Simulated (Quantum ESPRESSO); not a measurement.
## Convergence series on BIrPd (Fdd2, 12 atoms in the cell)

Space group Fdd2 (No. 43); a = 8.7710 Å, b = 10.1310 Å, c = 6.6210 Å, α = β = γ = 90.00°

```
atom  site  symmetry       x       y       z
----  ----  --------  ------  ------  ------
B      16b         1  0.0580  0.2330  0.5230
Pd     16b         1  0.3366  0.1349  0.0882
Ir     16b         1  0.0159  0.1327  0.2500
```
(The calculation used a cell of 12 atoms; values per cell refer to that cell.)

Method: PBEsol, GBRV 1.5 ultrasoft (PBESOL) pseudopotentials (plane waves; Quantum ESPRESSO).

The starting cell comes from a database of published, mostly measured structures (it also holds non-ambient and calculated ones), without a prior relaxation at this level. Spin polarisation is off. Without a gap even the 3 3 3 mesh is coarse (it stands for a supercell whose shortest vector is 16 Å).

Held fixed: ecutwfc = 40 Ry; ecutrho = 320 Ry; occupations = smearing; smearing = fermi-dirac; degauss = 0.0036749 Ry; conv_thr = 1e-11 Ry.

ΔF is the free energy per atom less that of the last row (automatic 4 4 4 0 0 0).

| K_POINTS | ΔF (meV/atom) | pressure (GPa) | largest force (eV/Å) | k-points | plane waves |
|---|---|---|---|---|---|
| automatic 1 1 1 0 0 0 | 518.5 | 4.74 | 1.695 | 1 | 4251 |
| automatic 2 2 2 0 0 0 | -10.5 | -2.43 | 0.345 | 5 | 4256 |
| automatic 3 3 3 0 0 0 | -4.9 | -1.99 | 0.228 | 8 | 4259 |
| automatic 4 4 4 0 0 0 | 0.00 | -1.96 | 0.177 | 18 | 4256 |

Pressure within 0.05 GPa of the last row: from K_POINTS = automatic 3 3 3 0 0 0 on; the one before it is off by 0.48 GPa. Only the last setting checks this, so the series should go further.
